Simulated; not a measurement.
## Response to strain in LiCl

Take LiCl in the rock salt structure (space group Fm-3m, No. 225) as the base.

```
CELL_PARAMETERS angstrom
      0.00000     2.53210     2.53210
      2.53210     0.00000     2.53210
      2.53210     2.53210     0.00000
ATOMIC_POSITIONS crystal
  Li 0.00000 0.00000 0.00000
  Cl 0.50000 0.50000 0.50000
```

Cartesian axes are those of the cell as printed.

Strains are applied to the cell and any free atomic positions relax; under biaxial strain the out-of-plane vector relaxes too.

The values are results of PBEsol (PAW, without spin-orbit coupling), not measurements.

| biaxial strain, plane normal [111], relaxed out of plane (%) | band gap (eV) |
|---|---|
| 0 | 6.35 |
| 0.42 | 6.29 |
| 0.83 | 6.22 |
| 1.25 | 6.16 |
| 1.67 | 6.10 |
| 2.08 | ? |
| 2.5 | 5.98 |

Problem. Fit E_g = E₀ + Dε (ε in %) to the rows shown and predict the withheld row.

Solution. Least squares on the printed values gives E₀ = 6.35 eV, D = -148 meV per % of strain (largest residual 0.01 eV); this predicts 6.04 eV, and the run gives 6.04 eV, in agreement.

No phonon test of stability was made.
